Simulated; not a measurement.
Consider a (001) superlattice of 6 double layers of AlAs and 6 of GaAs (both in the zinc blende type), in-plane lattice that of AlAs strained by +1 %; the cell holds Al6As12Ga6.

These are PBE (plane waves to 420 eV, PAW) values and carry that method's errors. Spin–orbit coupling is left out; PBE gaps are too small against experiment. Its k-point mesh 8×8×1, Fermi–Dirac width 0.01 eV.

Predict its period and gap.

period: 34.13 Å
in-plane lattice vector: 4.092 Å
strain of bulk AlAs held on this lattice, in plane and along the normal: +1.01 %, then -0.97 %
strain of bulk GaAs held on this lattice, in plane and along the normal: +0.71 %, then -0.64 %
PBE gap of the superlattice over the mesh and listed points off it: 0.72 eV
